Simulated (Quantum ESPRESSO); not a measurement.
Input and output of a self-consistent single point for CaPdF₆ (P1, 8 atoms in the cell) (Quantum ESPRESSO).

Method of the run: PBEsol, PseudoDojo standard norm-conserving (PBESOL) pseudopotentials (plane waves; Quantum ESPRESSO).

The change in words: atoms moved at random. Reference geometry:
```
CELL_PARAMETERS angstrom
      2.57050    -1.48408     4.89179
      0.00000     2.96816     4.89179
     -2.57050    -1.48408     4.89179
ATOMIC_POSITIONS crystal
  Ca 0.50000 0.50000 0.50000
  Pd 0.00000 0.00000 0.00000
  F  0.38449 0.06381 0.78174
  F  0.61551 0.93619 0.21826
  F  0.78174 0.38449 0.06381
  F  0.21826 0.61551 0.93619
  F  0.06381 0.78174 0.38449
  F  0.93619 0.21826 0.61551
```

Reference input (self-consistent single point, DFT, PBEsol, plane waves, PseudoDojo standard norm-conserving (PBESOL) pseudopotentials): ecutwfc = 85 Ry; occupations = smearing; smearing = fd; degauss = 0.0036749 Ry; potentials = {Ca: Ca.upf, Pd: Pd.upf, F: F.upf}; K_POINTS = automatic 4 4 4 0 0 0; conv_thr = 1e-11 Ry; mixing_beta = 0.3. This run's input differs from it in these lines:

```diff
@@ -9,5 +9,3 @@
 &SYSTEM
- ibrav = 5
- celldm(1) = 10.81274056
- celldm(4) = 0.5963609804
+ ibrav = 0
  nat = 8
@@ -27,11 +25,15 @@
 F     18.9984  F.upf
+CELL_PARAMETERS {angstrom}
+   2.57050500     1.48408200     4.89179300
+  -2.57050500     1.48408200     4.89179300
+   0.00000000    -2.96816400     4.89179300
 ATOMIC_POSITIONS {crystal}
-Ca    0.50000000    0.50000000    0.50000000
-Pd    0.00000000    0.00000000    0.00000000
-F     0.38449000    0.06380700    0.78174000
-F     0.61551000    0.93619300    0.21826000
-F     0.78174000    0.38449000    0.06380700
-F     0.21826000    0.61551000    0.93619300
-F     0.06380700    0.78174000    0.38449000
-F     0.93619300    0.21826000    0.61551000
+Ca    0.50623800    0.50331400    0.50508900
+Pd    0.00754000    0.01411000    0.00236700
+F     0.38328200    0.05708000    0.78726900
+F     0.61502400    0.92863600    0.22416900
+F     0.79333100    0.37308800    0.05168800
+F     0.20474600    0.62334300    0.94690300
+F     0.06597700    0.78700000    0.36607300
+F     0.92386300    0.21342900    0.61644100
 K_POINTS {automatic}
```

Output (repeated stretches shortened):

```
     Self-consistent Calculation

     iteration #  1     ecut=    85.00 Ry     beta= 0.30

     total energy              =    -641.25182585 Ry
     estimated scf accuracy    <       3.71544203 Ry

     iteration #  2     ecut=    85.00 Ry     beta= 0.30

     total energy              =    -641.97486079 Ry
     estimated scf accuracy    <       0.14058184 Ry

     iteration #  3     ecut=    85.00 Ry     beta= 0.30

     total energy              =    -641.97566729 Ry
     estimated scf accuracy    <       0.04593954 Ry

   [... 10 blocks of this kind left out ...]

     iteration # 14     ecut=    85.00 Ry     beta= 0.30

     total energy              =    -641.97987982 Ry
     estimated scf accuracy    <          1.3E-11 Ry

     iteration # 15     ecut=    85.00 Ry     beta= 0.30
     End of self-consistent calculation

     the Fermi energy is     4.2008 ev

!    total energy              =    -641.97987982 Ry
     estimated scf accuracy    <          1.4E-12 Ry
     smearing contrib. (-TS)   =      -0.00000000 Ry
     internal energy E=F+TS    =    -641.97987982 Ry

     convergence has been achieved in  15 iterations

     Forces acting on atoms (cartesian axes, Ry/au):

     atom    1 type  1   force =    -0.00993057   -0.00325817    0.00060846
     atom    2 type  2   force =     0.05978512   -0.00908989   -0.33206477
     atom    3 type  3   force =     0.02482850    0.05947101    0.05555972
     atom    4 type  3   force =     0.00689652    0.02726268    0.03567507
     atom    5 type  3   force =    -0.14679179    0.00135384    0.11570415
   [... lines left out ...]

     Total force =     0.417636     Total SCF correction =     0.000004

          total   stress  (Ry/bohr**3)                   (kbar)     P=       57.16
   0.00064457  -0.00008807  -0.00020338           94.82      -12.96      -29.92
  -0.00008807   0.00025123  -0.00004769          -12.96       36.96       -7.02
  -0.00020338  -0.00004769   0.00026980          -29.92       -7.02       39.69

   JOB DONE.
```

The run converged in 15 iterations. Against the reference run the free energy rises by 107 meV/atom, the pressure goes from -0.43 to 5.72 GPa, the largest force goes from 0.083 to 8.678 eV/Å and the gap on the mesh goes from 2.088 to 2.001 eV. The full log also holds: “c_bands:  1 eigenvalues not converged”.

The starting cell comes from a database of computed structures (which also holds hypothetical and non-ambient phases and stackings), without a prior relaxation at this level. For this run, on top of that: atoms moved at random. The pressure of about 6 GPa comes from the displaced atoms, not from the volume, which is the same as in the reference run at -0.43 GPa. Forces in this geometry exceed 1 eV/Å.

Cost on one core of a shared machine: roughly 5 min.
